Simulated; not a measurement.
SnO$_{2}$ under load (space group P4_2/mnm), r2SCAN, rigid bands. Condition of this run: biaxial stress in the c plane of 6 GPa (compression positive) (the target of the relaxation). Band gap 1.88 eV, N_c = 2.43e18 cm⁻³ and N_v = 4.74e19 cm⁻³ at 300 K, conductivity masses along z (a = (4.68, 0.00, 0.00) Å; b = (0.00, 4.68, 0.00) Å; c = (0.00, 0.00, 3.26) Å) of 0.201 mₑ (electrons) and 1.77 mₑ (holes). Take k_BT = 0.02585 eV.

Problem. What thermal injection velocity √(2k_BT/πm) limits a ballistic channel along the direction named?

Solution. 1.20e7 cm/s for electrons and 4.04e6 cm/s for holes, a ratio of √(m_h/m_e) = 2.97, for dilute carriers.

Problem. A film of it is 3 nm thick, with its normal along the direction named. Estimate the confinement energies in an infinite well.

Solution. ħ²π²/(2m t²) = 0.376 eV·nm²/(m/mₑ × t²) gives 208 meV for electrons and 23.6 meV for holes, so the gap would widen to about 2.11 eV. Finite barriers and nonparabolic bands lower this, and with several valleys or bands the heaviest mass along the normal sets the lowest level, not this average.

Problem. Find the intrinsic carrier density and the intrinsic Fermi level.

Solution. n_i = √(N_c N_v) exp(−E_g/2k_BT) = 1.07e19 × exp(−36.36) = 1.7e3 cm⁻³. The level lies (k_BT/2) ln(N_v/N_c) = 38 meV from mid-gap (positive towards the conduction band). Each 0.1 eV added to the gap lowers n_i by a factor of 6.9.

Rigid bands with the computed gap; masses take one relaxation time for all states. Spin-orbit coupling is left out; where it splits the top of the valence band, N_v and the p-type Seebeck coefficient come out somewhat high without it. Geometry: cell and atoms relaxed with PBEsol.
